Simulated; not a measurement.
Take CoSi2 in a hypothetical AlB2-type structure (real CoSi2 is cubic, of the fluorite type; here space group P6/mmm, No. 191; a = 4.120 Å, c = 2.479 Å; relaxed with 0.1 eV smearing) as the base. Axes: x lies along a and z along c of the hexagonal cell.

Method: PBEsol (plane waves to 420 eV, PAW, without spin-orbit coupling).

For the base:

| Quantity | Result |
|---|---|
| Shortest interatomic distance | 2.378 Å |

Now apply this change: uniaxial strain ε_xx = −5.72 %, all other strain components held at zero, atoms relaxed at fixed cell.

Task: What happens to the stress and shortest interatomic distance?

Result: The stress (xx, yy, zz, yz, xz, xy; compression positive) comes out as (9.8, 16.3, 7.0, 0.0, 0.0, 0.0) GPa; the shortest interatomic distance decreases by 0.067 Å, from 2.378 Å to 2.312 Å.

Relaxations keep the symmetry of their start, so a distortion to a lower symmetry or another phase is not found. The cell may lie outside the range where this phase exists. In one run the seeded moments were lost during the SCF. No spin polarisation for CoSi2.

The program is a first-principles code.
